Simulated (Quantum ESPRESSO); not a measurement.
# Input and output of a self-consistent single point for Sr3MgO4 (Cmmm, 8 atoms in the cell) (Quantum ESPRESSO)

Method of the run: PBEsol, GBRV 1.5 ultrasoft (PBESOL) pseudopotentials (plane waves; Quantum ESPRESSO).

Input as run:

```fortran
&control
   calculation = 'scf',
   prefix = 'pwscf',
   outdir = './out',
   pseudo_dir = './',
   tprnfor = .true.,
   tstress = .true.,
/
&system
   ibrav = 0,
   nat = 8,
   ntyp = 3,
   ecutwfc = 40,
   ecutrho = 200,
   occupations = 'smearing',
   smearing = 'gaussian',
   degauss = 0.000734986,
/
&electrons
   conv_thr = 1.0d-9,
   mixing_beta = 0.5,
/
ATOMIC_SPECIES
Sr    87.6200  sr_pbesol_v1.uspp.F.UPF
Mg    24.3050  mg_pbesol_v1.4.uspp.F.UPF
O     15.9990  o_pbesol_v1.2.uspp.F.UPF
ATOMIC_POSITIONS angstrom
Sr    3.1959750000   -3.8616574739    1.6717685000
Sr    3.1959750000    3.8616574739    1.6717685000
Sr    3.1959750000    0.0000000000    0.0000000000
Mg    0.0000000000    0.0000000000    0.0000000000
O     5.0603789760    0.0000000000    1.6717685000
O     1.3315710240    0.0000000000    1.6717685000
O     1.5979875000   -3.2813785000    0.0000000000
O     1.5979875000    3.2813785000    0.0000000000
K_POINTS automatic
4 4 7  0 0 0
CELL_PARAMETERS angstrom
   3.1959750000    -6.5627570000     0.0000000000
   3.1959750000     6.5627570000     0.0000000000
   0.0000000000     0.0000000000     3.3435370000
```

Output (repeated stretches shortened):

```
     Message from routine setup:
     using ibrav=0 with symmetry is DISCOURAGED, use correct ibrav instead
     G-vector sticks info
     --------------------
     sticks:   dense  smooth     PW     G-vecs:    dense   smooth      PW
     Sum        2385    1909    591                45197    32353    5453

     bravais-lattice index     =            0
     lattice parameter (alat)  =      13.7942  a.u.
     unit-cell volume          =     946.5039 (a.u.)^3
     number of atoms/cell      =            8
     number of atomic types    =            3
     number of electrons       =        64.00
     number of Kohn-Sham states=           38
     kinetic-energy cutoff     =      40.0000  Ry
     charge density cutoff     =     200.0000  Ry
     scf convergence threshold =      1.0E-09
     mixing beta               =       0.5000
     number of iterations used =            8  plain     mixing
     Exchange-correlation= SLA  PW   PSX  PSC
                           (   1   4  10   8   0   0   0)

     crystal axes: (cart. coord. in units of alat)
               a(1) = (   0.437829  -0.899058   0.000000 )
               a(2) = (   0.437829   0.899058   0.000000 )
               a(3) = (   0.000000   0.000000   0.458044 )

     reciprocal axes: (cart. coord. in units 2 pi/alat)
               b(1) = (  1.141998 -0.556138  0.000000 )
               b(2) = (  1.141998  0.556138 -0.000000 )
               b(3) = ( -0.000000  0.000000  2.183194 )

     ./sr_pbesol_v1.uspp.F.UPF
     Pseudo is Ultrasoft + core correction, Zval = 10.0
     Using radial grid of  883 points,  6 beta functions with:
     Q(r) pseudized with  6 coefficients,  rinner =    1.400   1.400   1.400
                                                       1.400   1.400

     ./mg_pbesol_v1.4.uspp.F.UPF
     Pseudo is Ultrasoft, Zval = 10.0
     Using radial grid of  821 points,  7 beta functions with:
     Q(r) pseudized with  8 coefficients,  rinner =    1.200   1.200   1.200
                                                       1.200   1.200

     ./o_pbesol_v1.2.uspp.F.UPF
     Pseudo is Ultrasoft + core correction, Zval =  6.0
     Using radial grid of  737 points,  5 beta functions with:
     Q(r) pseudized with  8 coefficients,  rinner =    0.900   0.900   0.900
                                                       0.900   0.900

     atomic species   valence    mass     pseudopotential
     Sr               10.00    87.62000     Sr( 1.00)
     Mg               10.00    24.30500     Mg( 1.00)
     O                 6.00    15.99900     O ( 1.00)

      8 Sym. Ops., with inversion, found

   Cartesian axes

     site n.     atom                  positions (alat units)
         1        Sr     tau(   1) = (   0.4378293  -0.5290238   0.2290222  )
         2        Sr     tau(   2) = (   0.4378293   0.5290238   0.2290222  )
         3        Sr     tau(   3) = (   0.4378293   0.0000000   0.0000000  )
         4        Mg     tau(   4) = (   0.0000000   0.0000000   0.0000000  )
         5        O      tau(   5) = (   0.6932414   0.0000000   0.2290222  )
         6        O      tau(   6) = (   0.1824172   0.0000000   0.2290222  )
         7        O      tau(   7) = (   0.2189146  -0.4495291   0.0000000  )
         8        O      tau(   8) = (   0.2189146   0.4495291   0.0000000  )

     number of k points=    28  Gaussian smearing, width (Ry)=  0.0007
                       cart. coord. in units 2pi/alat
        k(    1) = (   0.0000000   0.0000000   0.0000000), wk =   0.0178571
        k(    2) = (   0.0000000   0.0000000   0.3118849), wk =   0.0357143
        k(    3) = (   0.0000000   0.0000000   0.6237698), wk =   0.0357143
   [... 25 lines left out ...]

     Dense  grid:    45197 G-vectors     FFT dimensions: (  64,  64,  30)

     Smooth grid:    32353 G-vectors     FFT dimensions: (  60,  60,  25)

     Initial potential from superposition of free atoms

     starting charge      63.6075, renormalised to      64.0000

     negative rho (up, down):  1.905E-01 0.000E+00

     Self-consistent Calculation

     iteration #  1     ecut=    40.00 Ry     beta= 0.50
     Davidson diagonalization with overlap
     ethr =  1.00E-02,  avg # of iterations =  2.5

     negative rho (up, down):  1.916E-01 0.000E+00

     total energy              =    -463.88026558 Ry
     estimated scf accuracy    <       2.94957987 Ry

     iteration #  2     ecut=    40.00 Ry     beta= 0.50
     Davidson diagonalization with overlap
     ethr =  4.61E-03,  avg # of iterations =  3.1

     negative rho (up, down):  1.937E-01 0.000E+00

     total energy              =    -464.59314216 Ry
     estimated scf accuracy    <       2.19120597 Ry

     iteration #  3     ecut=    40.00 Ry     beta= 0.50
     Davidson diagonalization with overlap
     ethr =  3.42E-03,  avg # of iterations =  2.0

     negative rho (up, down):  1.950E-01 0.000E+00

     total energy              =    -464.97400363 Ry
     estimated scf accuracy    <       0.06468809 Ry

   [... 7 blocks of this kind left out ...]

     iteration # 11     ecut=    40.00 Ry     beta= 0.50
     Davidson diagonalization with overlap
     ethr =  2.14E-11,  avg # of iterations =  5.9

     negative rho (up, down):  1.972E-01 0.000E+00

     total energy              =    -464.98590510 Ry
     estimated scf accuracy    <       0.00000005 Ry

     iteration # 12     ecut=    40.00 Ry     beta= 0.50
     Davidson diagonalization with overlap
     ethr =  2.14E-11,  avg # of iterations =  4.0

     negative rho (up, down):  1.972E-01 0.000E+00

     End of self-consistent calculation

          k = 0.0000 0.0000 0.0000 (  4057 PWs)   bands (ev):

   -67.6495 -34.7691 -34.5757 -34.4965 -27.0340 -25.4041 -25.2945 -10.3816
    -9.8971  -9.7799  -9.2285  -8.6818  -8.6436  -7.7651  -7.6641  -7.1169
    -7.1063  -7.0079  -6.9154  -5.3421   3.1501   4.2128   4.8463   4.8870
     4.9783   5.0138   5.7085   5.8493   5.9799   6.0579   6.9462   7.1046
     8.2428  10.0533  11.1100  11.4130  12.0558  12.6036

          k = 0.0000 0.0000 0.3119 (  4051 PWs)   bands (ev):

   -67.6494 -34.7689 -34.5752 -34.4992 -27.0145 -25.3801 -25.2740 -10.2573
    -9.9306  -9.7287  -9.2039  -8.9955  -8.6170  -7.7983  -7.7345  -7.5330
    -7.1689  -7.0727  -6.3262  -5.6607   3.3635   4.3699   4.4174   4.6537
     4.9773   5.2836   5.8474   5.8971   5.9595   6.1034   6.5013   6.8106
     8.8048  10.4637  10.9074  11.6233  12.4752  12.6597

   [... 26 blocks of this kind left out ...]

     the Fermi energy is     7.2808 ev

!    total energy              =    -464.98590511 Ry
     estimated scf accuracy    <          1.6E-10 Ry
     smearing contrib. (-TS)   =      -0.00000000 Ry
     internal energy E=F+TS    =    -464.98590511 Ry

     The total energy is F=E-TS. E is the sum of the following terms:
     one-electron contribution =    -201.00324550 Ry
     hartree contribution      =     126.69829398 Ry
     xc contribution           =    -100.37275844 Ry
     ewald contribution        =    -290.30819516 Ry

     convergence has been achieved in  12 iterations

     negative rho (up, down):  1.972E-01 0.000E+00

     Forces acting on atoms (cartesian axes, Ry/au):

     atom    1 type  1   force =    -0.00000000   -0.00807771    0.00000000
     atom    2 type  1   force =     0.00000000    0.00807771    0.00000000
     atom    3 type  1   force =     0.00000000    0.00000000    0.00000000
     atom    4 type  2   force =     0.00000000    0.00000000    0.00000000
     atom    5 type  3   force =    -0.00203202   -0.00000000    0.00000000
     atom    6 type  3   force =     0.00203202    0.00000000   -0.00000000
     atom    7 type  3   force =     0.00000000    0.00000000    0.00000000
     atom    8 type  3   force =     0.00000000    0.00000000    0.00000000

     Total force =     0.011780     Total SCF correction =     0.000014

     negative rho (up, down):  1.972E-01 0.000E+00
          total   stress  (Ry/bohr**3)                   (kbar)     P=       -6.40
  -0.00005454  -0.00000000   0.00000000           -8.02       -0.00        0.00
   0.00000000  -0.00005166   0.00000000            0.00       -7.60        0.00
   0.00000000   0.00000000  -0.00002430            0.00        0.00       -3.57

   JOB DONE.
```

The run converged in 12 iterations.

The starting cell comes from a database of computed structures (which also holds hypothetical and non-ambient phases and stackings), without a prior relaxation at this level. Its lattice was rescaled by a random factor within 2.5 % of one.

Cost on one core of a shared machine: roughly 2 min.
